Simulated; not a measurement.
Base system: Fe in the bcc (W type) structure (space group Im-3m, No. 229; a = 2.8318 Å; ferromagnetic).

The other end (x = 1) is Cr in the bcc (W type) structure (space group Im-3m, No. 229; non-magnetic): 11.55 Å³/atom, gap zero.

Method: PBE, PAW, 420 eV (no spin-orbit coupling).

Cr replaces a fraction x of Fe; each row is one arrangement (x, atoms in the cell, starting space group or random), fully relaxed.

One change was made to it. Results:

| quantity | base | after |
|---|---|---|
| largest site moment | 2.22 μB | 1.87 μB |
| mixing energy (to 0.01 eV only: unlike meshes or grids) | – | +0.10 eV/atom |
| magnetic state | ferromagnetic | ferromagnetic |
| deviation of the volume from the linear (Vegard-type) interpolation | – | -0.5 % |

Q: Which of these changes matches the shifts?
(A) x(Cr) = 0.25, 4 atoms, P2/m
(B) x(Cr) = 0.667, 3 atoms, P-3m1
(C) x(Cr) = 0.75, 4 atoms, P4/mmm

A: B, x(Cr) = 0.667, 3 atoms, P-3m1. For comparison, the largest site moment in the other runs: x(Cr) = 0.25, 4 atoms, P2/m gives 2.22 μB; x(Cr) = 0.75, 4 atoms, P4/mmm gives 1.45 μB.

Other magnetic orders, which the real material may have, were not ruled out. Each cell is one ordered arrangement of few atoms, which overstates ordering effects compared with a random alloy. No phonon test of stability was made. Seeded moments were not kept for Fe → Cr, x(Cr) = 0.25, 4 atoms, P2/m and x(Cr) = 0.75, 4 atoms, P4/mmm. Spin-polarised in the final run: Cr2Fe, base, CrFe3 and Cr3Fe; the other runs are not. Real Cr is antiferromagnetic at low temperature and ambient pressure, an order that this cell doesn't hold.
